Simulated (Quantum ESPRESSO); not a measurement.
Worked example: self-consistent single point of PbTe (P1, 2 atoms in the cell) in Quantum ESPRESSO.

Method: PBE, PSlibrary PAW (PBE) pseudopotentials (plane waves; Quantum ESPRESSO).

The change in words: lattice scaled by 0.97; ecutwfc: 55 Ry → 33 Ry; ecutrho: 330 Ry → 198 Ry. Reference geometry:
```
CELL_PARAMETERS angstrom
      0.00000     3.23000     3.23000
      3.23000     0.00000     3.23000
      3.23000     3.23000     0.00000
ATOMIC_POSITIONS crystal
  Te 0.49498 0.50201 0.50222
  Pb 0.00502 0.99800 0.99778
```

Reference input (self-consistent single point, DFT, PBE, plane waves, PSlibrary PAW (PBE) pseudopotentials): ecutwfc = 55 Ry; ecutrho = 330 Ry; occupations = smearing; smearing = gaussian; degauss = 0.00147 Ry; potentials = {Te: Te.pbe-n-kjpaw_psl.1.0.0.UPF, Pb: Pb.pbe-dn-kjpaw_psl.1.0.0.UPF}; K_POINTS = automatic 5 5 5 0 0 0; conv_thr = 1e-09 Ry; mixing_beta = 0.3. This run's input differs from it in these lines:

```diff
@@ -13,4 +13,4 @@
  ntyp = 2
- ecutwfc = 55
- ecutrho = 330
+ ecutwfc = 33
+ ecutrho = 198
  occupations = 'smearing'
@@ -32,5 +32,5 @@
 CELL_PARAMETERS angstrom
-   0.00000000     3.23000000     3.23000000
-   3.23000000     0.00000000     3.23000000
-   3.23000000     3.23000000     0.00000000
+   0.00000000     3.13310000     3.13310000
+   3.13310000     0.00000000     3.13310000
+   3.13310000     3.13310000     0.00000000
```

Output (repeated stretches shortened):

```
     Self-consistent Calculation

     iteration #  1     ecut=    33.00 Ry     beta= 0.30

---- Real-time Memory Report at c_bands before calling an iterative solver
           109 MiB given to the printing process from OS
            39 MiB allocation reported by mallinfo(arena+hblkhd)
------------------

     Threshold (ethr) on eigenvalues was too large:
     Diagonalizing with lowered threshold

---- Real-time Memory Report at c_bands before calling an iterative solver
           131 MiB given to the printing process from OS
            44 MiB allocation reported by mallinfo(arena+hblkhd)
------------------

   [... lines left out ...]

---- Real-time Memory Report at c_bands before calling an iterative solver
           135 MiB given to the printing process from OS
            49 MiB allocation reported by mallinfo(arena+hblkhd)
------------------

     total energy              =   -1233.00260668 Ry
     estimated scf accuracy    <          1.1E-09 Ry

     iteration # 10     ecut=    33.00 Ry     beta= 0.30

---- Real-time Memory Report at c_bands before calling an iterative solver
           136 MiB given to the printing process from OS
            49 MiB allocation reported by mallinfo(arena+hblkhd)
------------------
     End of self-consistent calculation

     the Fermi energy is     8.7295 ev

!    total energy              =   -1233.00260669 Ry
     estimated scf accuracy    <          5.7E-10 Ry
     smearing contrib. (-TS)   =      -0.00000000 Ry
     internal energy E=F+TS    =   -1233.00260669 Ry

      -> PAW hartree energy AE =     112.25577460 Ry
      -> PAW hartree energy PS =    -112.55448844 Ry
      -> PAW xc energy AE      =   -1123.54096344 Ry
      -> PAW xc energy PS      =      48.48158839 Ry
      -> total E_H with PAW    =      33.93546780 Ry
      -> total E_XC with PAW   =   -1124.32380963 Ry

     convergence has been achieved in  10 iterations

     Forces acting on atoms (cartesian axes, Ry/au):

     atom    1 type  1   force =    -0.00130222    0.00086349    0.00092873
     atom    2 type  2   force =     0.00130222   -0.00086349   -0.00092873

     Total force =     0.002571     Total SCF correction =     0.000026

          total   stress  (Ry/bohr**3)                   (kbar)     P=     -430.28
  -0.00292404  -0.00000004  -0.00000005         -430.14       -0.01       -0.01
  -0.00000004  -0.00292554   0.00000003           -0.01     -430.36        0.00
  -0.00000005   0.00000003  -0.00292535           -0.01        0.00     -430.33

   JOB DONE.
```

The run converged in 10 iterations. Against the reference run the free energy goes up by 1.44 eV/atom, the pressure goes from 1.65 to -43.03 GPa, the largest force goes from 0.014 to 0.047 eV/Å and the gap on the mesh goes from 1.209 to 1.108 eV. The negative pressure and most of the energy rise come from the too low cutoff, not from the compression, which by itself would raise the pressure. The Γ-centred 5×5×5 mesh misses the L point, where PbTe has its band edges, so both gaps are larger than the true gap at this level.

The starting cell has typed, rounded lattice constants, without a prior relaxation at this level. Its atoms were displaced at random from the sites of space group no. 225. For this run, on top of that: lattice scaled by 0.97. Spin-orbit coupling is off.

Cost on one core of a shared machine: roughly 60 s.
